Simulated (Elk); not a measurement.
# Elk on Sm (R-3m, 3 atoms in the cell)

No slip was planted in this input, yet its SCF did not converge at the first settings. Method: DFT, PBEsol, all-electron FP-LAPW, Elk's shipped species files, APW+lo basis with extra local orbitals.

This input was run:

```
tasks
  0

xctype
  22

spinpol
  .true.

reducebf
  0.5

rgkmax
  8.0

gmaxvr
  14.0

nxlo
  2

lorbcnd
  .true.

lmaxi
  3

nempty
  10

stype
  0

swidth
  0.00367493

maxscl
  100

avec
    3.3823890494    1.9528237662   16.1747346433
   -3.3823890494    1.9528237662   16.1747346433
    0.0000000000   -3.9056459183   16.1747348382

sppath
  'species/'

atoms
  1
  'Sm.in'
  3
  0.0000000000  0.0000000000  0.0000000000    0.0 0.0 -1.25
  0.2224600000  0.2224600000  0.2224600000    0.0 0.0 -1.25
  0.7775400000  0.7775400000  0.7775400000    0.0 0.0 -1.25

ngridk
  7 7 7
```

The program printed (abridged):

```
│ Self-consistent loop started │
│ Loop number : 1 │
 total energy                :     -30992.4565354
 total moment                :    12.20608052
│ Loop number : 2 │
 total energy                :     -31033.0874747
 total moment                :    12.79275587
RMS change in Kohn-Sham potential (target) :    2.717637278     (  0.1000000000E-05)
Absolute change in total energy (target)   :    40.63093933     (  0.1000000000E-03)
│ Loop number : 3 │
 total energy                :     -31008.2074567
 total moment                :    12.14986537
RMS change in Kohn-Sham potential (target) :    3.067671703     (  0.1000000000E-05)
Absolute change in total energy (target)   :    14.72228325     (  0.1000000000E-03)
│ Loop number : 4 │
   [... lines left out ...]
Absolute change in total energy (target)   :   0.5593046095E-02 (  0.1000000000E-03)
│ Loop number : 98 │
 total energy                :     -31293.4130334
 total moment                :    19.96499094
RMS change in Kohn-Sham potential (target) :   0.1741853338E-03 (  0.1000000000E-05)
Absolute change in total energy (target)   :   0.1439175212E-03 (  0.1000000000E-03)
│ Loop number : 99 │
 total energy                :     -31293.4123695
 total moment                :    19.96499419
RMS change in Kohn-Sham potential (target) :   0.2726420037E-04 (  0.1000000000E-05)
Absolute change in total energy (target)   :   0.6998360404E-03 (  0.1000000000E-03)
│ Loop number : 100 │
Reached self-consistent loops maximum

Energies :
 Fermi                       :     0.269403586693
 xc effective B-field        :     -1.29663726529
 external B-field            :      0.00000000000
 total energy                :     -31293.4158355
 (external B-field energy excluded from total)

Density of states at Fermi energy :    826.1496692
 (states/Hartree/unit cell)

Estimated indirect band gap :   0.7336371236E-04
 from k-point     14 to k-point     29
Estimated direct band gap   :   0.2741154520E-03
 at k-point     29

Charges :
 core                        :    138.0000000
 valence                     :    48.00000000
 interstitial                :    5.434952768
 muffin-tins (core leakage)
  species :    1 (Sm)
   atom    1                 :    60.19141016     (  0.2727442973E-04)
   atom    2                 :    60.18681854     (  0.2727112160E-04)
   atom    3                 :    60.18681854     (  0.2727112160E-04)
 total in muffin-tins        :    180.5650472
 total calculated charge     :    186.0034843
 total charge                :    186.0000000
 error                       :   0.3484334561E-02

Moments :
 interstitial                :    1.877432049
 muffin-tins
  species :    1 (Sm)
   atom    1                 :    6.042874857
   atom    2                 :    6.022375163
   atom    3                 :    6.022375163
 total in muffin-tins        :    18.08762518
 total moment                :    19.96505723

│ Self-consistent loop stopped │
```

Problem. Which changes of the SCF settings fix it?

Solution. This is not unique; one that fits is Convergence came with: mixsdb: default → 12; broydpm: default → 0.2 0.15. The two converged runs reached the same state: their site moments, sphere charges and Fermi energies agree closely. The 1.2 meV/atom between their energies is scatter left by the loose energy threshold of the SCF.

```csv
change,ending,iterations,energy (eV/atom),net moment (μB/atom)
mixsdb: default → 12,converged,59,-283845.7239,6.66
broydpm: default → 0.2 0.15,converged,50,-283845.7251,6.66
mixtype: default → 0; beta0: default → 0.05,not converged,100,–,–
```

The starting cell comes from a database of computed structures (which also holds hypothetical and non-ambient phases and stackings), without a prior relaxation at this level. Its lattice was rescaled by a random factor within 2.5 % of one. Spin-orbit coupling is off.
